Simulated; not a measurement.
A stack in vacuum: Pt-slab (√3×√3) on hBN (2×2), twisted by 30.0° (the planes next to the gap being B/N below and Pt above; layers strained to one cell); the local minimum reached from a spacing of 3.1 Å, and another start can end elsewhere.

Method: PBE+D3(BJ) (plane waves to 420 eV, PAW). No spin–orbit coupling. Its k-point mesh 9×9×1, Fermi–Dirac width 0.05 eV. A dipole correction is on.

Q: Predict its spacing, binding and band alignment.

A: The gap between facing atomic planes is 3.12 Å. The step of the vacuum level across the stack (top less bottom) is +0.90 eV and the in-plane strain of Pt-slab against the same thin slab relaxed alone comes out as +7.0 %. The interaction energy of the frozen layers comes out as -34.9 meV/Å² and the end of the close start of the same cell is spacing 3.11 Å, energy 0.0 meV/Å² against this one. The interaction energy without the D3 term at this geometry is +4.6 meV/Å² and the work functions of the lower and upper faces comes out as 4.67 and 5.57 eV. The electron and hole barriers of hBN, by shifting the isolated sheet's edges rigidly with the potential inside it is 3.42 and 1.25 eV, the work function of the free Pt-slab face comes out as 5.56 eV and the electron barrier by the Schottky–Mott rule, from the layers frozen as in the stack is 4.48 eV.
